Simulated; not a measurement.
The reference is a 20-atom supercell of Al2O3 in the corundum structure (space group R-3c, No. 167) at its relaxed geometry.

```yaml
crystal:
  lattice:
    - [4.77316, 0.00000, 0.00000]
    - [0.00000, 5.51158, 4.33779]
    - [0.00000, -2.75579, 4.33779]
  atoms:
    - { symbol: Al, position: [0.00000, 0.35203, 0.70406] }
    - { symbol: Al, position: [0.50000, 0.85203, 0.20406] }
    - { symbol: Al, position: [0.00000, 0.14797, 0.29594] }
    - { symbol: Al, position: [0.50000, 0.64797, 0.79594] }
    - { symbol: Al, position: [0.00000, 0.64797, 0.29594] }
    - { symbol: Al, position: [0.50000, 0.14797, 0.79594] }
    - { symbol: Al, position: [0.00000, 0.85203, 0.70406] }
    - { symbol: Al, position: [0.50000, 0.35203, 0.20406] }
    - { symbol: O, position: [0.80585, 0.75000, 0.00000] }
    - { symbol: O, position: [0.30585, 0.25000, 0.50000] }
    - { symbol: O, position: [0.84707, 0.40293, 0.34707] }
    - { symbol: O, position: [0.34707, 0.90293, 0.84707] }
    - { symbol: O, position: [0.34707, 0.59707, 0.15293] }
    - { symbol: O, position: [0.84707, 0.09707, 0.65293] }
    - { symbol: O, position: [0.19415, 0.25000, 0.00000] }
    - { symbol: O, position: [0.69415, 0.75000, 0.50000] }
    - { symbol: O, position: [0.15293, 0.59707, 0.65293] }
    - { symbol: O, position: [0.65293, 0.09707, 0.15293] }
    - { symbol: O, position: [0.65293, 0.40293, 0.84707] }
    - { symbol: O, position: [0.15293, 0.90293, 0.34707] }
```

Calculations: PBEsol, no spin-orbit coupling, earlier PAW set.

One neutral defect a cell, atoms relaxed at fixed cell.

One change was made to it. Results:

The largest displacement of a host atom from its site in the perfect cell comes out as 0.31 Å; the gap of the supercell shrinks by 5.83 eV, from 6.04 eV to 0.21 eV; the pressure goes from zero to 6.9 GPa; the total moment of the cell amounts to 1.0 μB.

**Question.** Name the change that was made.
(A) Zn on a Al site
(B) Cr on a Al site, symmetric start
(C) O on a Al site (antisite)

**Answer.** C, O on a Al site (antisite). For comparison, the largest displacement of a host atom from its site in the perfect cell in the other runs: Zn on a Al site gives 0.13 Å; Cr on a Al site, symmetric start gives 0.06 Å.

In so small a cell the defect repeats every few ångströms: this is an ordered compound, not a dilute defect. The Cr defect started from the unshaken host sites and may sit on a saddle; the others started slightly shaken. No Hubbard U is applied and the magnetic state is the run's own (all three defect cells are magnetic); other magnetic orders, which need larger cells, were not tried and can change the gap. A gap in a magnetic cell may join edges of opposite spin (a spin-flip gap).
